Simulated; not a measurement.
# Computed paths: Be vacancy in BeTe (F-43m), charge state -2

Defect: Be vacancy in BeTe (F-43m), charge state -2. Calculation: PBE, PAW (plane waves to 420 eV).

Cell of 64 host sites held at the relaxed PBE lattice; the Γ point alone; Fermi-Dirac width 0.01 eV, spin-restricted; finite-size errors left in. Static, classical nuclei. Spin-orbit coupling is left out. The charge state is imposed; whether it is stable for some Fermi level was not computed. Forms of the defect that were not tried may lie lower.

Barriers: single points on a 2×2×2 k-point mesh shifted by half a step at the bands' geometries.

| Route | Start site over the lowest site run (eV) | Hop (Å) | Forward barrier (eV) | Backward barrier (eV) | Neighbours at the start | Neighbours at the saddle | Saddle order | Forward, on the band's own sampling (eV) |
|---|---|---|---|---|---|---|---|---|
| a nearby Be atom hops onto the vacant site | 0.00 | 3.93 | 1.57 | 1.57 | Te at 2.40, Te at 2.46, 2 Te at 2.48 Å | Te at 2.32, 2 Te at 2.80, 2 Te at 2.81 Å | not checked, on a symmetry element | 1.58 |

Paths come from climbing-image nudged elastic band runs.  A band can be held on a symmetry element, so unchecked saddle points there may be too high.
